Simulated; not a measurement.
For SnS2 (model structure, started from the rutile type, P4₂/mnm, No. 136, 6 atoms in the cell), PBE (PAW) gives:

| Property | Result |
|---|---|
| equilibrium lattice constant a | 6.193 Å |
| lattice parameter c | 3.811 Å |
| enthalpy of formation | -0.213 eV/atom |

Q: What does PBE-D3(BJ) (plane waves, PAW) give for the same quantities?

A: 
- lattice constant a: 6.062 Å (decreases by 2.1 %)
- lattice parameter c: 3.815 Å (grows by 0.1 %)
- formation enthalpy: -0.265 eV/atom (moves by -0.052 eV/atom)

Changes are worked out from the printed values.

Unless a cell is named, each level is at its own relaxed cell (PBE 24.36, PBE-D3(BJ) 23.37 Å³/atom).

Levels without +SOC leave out spin–orbit coupling, which shifts energies and cells of such heavy elements.

The program's density-functional and Hartree–Fock values are scalar-relativistic unless marked +SOC, with PAW data made under PBE.

A model structure was made by putting elements into a prototype or built by hand; it is no filed structure, need not be a known phase, and can be a saddle point held by its symmetry.
